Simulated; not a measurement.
**ZnO, response to strain**

Base system: ZnO in the wurtzite structure (space group P6_3mc, No. 186; a = 3.280 Å, c = 5.294 Å). Axes: x lies along a and z along c of the hexagonal cell.

Strains are applied to the cell and any free atomic positions relax; under biaxial strain the out-of-plane vector relaxes too; under stress the whole cell relaxes.

Levels (PAW, earlier PAW set): PBE (420 eV, no spin-orbit coupling); r2SCAN (500 eV, no spin-orbit coupling).

The base cell above is that of PBE; each level relaxes its own structures.

```tsv
case	band gap, PBE	band gap, r2SCAN
biaxial strain +4.48 %, plane normal [001], relaxed out of plane	0.74 eV	…
isotropic strain −2.94 %	0.87 eV	1.36 eV
uniaxial strain ε_zz = +1.05 %	0.71 eV	…
uniaxial strain ε_zz = +1.38 %	0.70 eV	1.20 eV
uniaxial stress, 3 GPa tension along x	0.70 eV	1.20 eV
```

Problem. Complete the table.

Solution. 
- biaxial strain +4.48 %, plane normal [001], relaxed out of plane, band gap, r2SCAN: 1.26 eV
- uniaxial strain ε_zz = +1.05 %, band gap, r2SCAN: 1.21 eV

PBE lies below r2SCAN in every row, by 0.49 eV to 0.52 eV. They put the cases in the same order.

Beyond what the load breaks, stability against distortions was not tested.
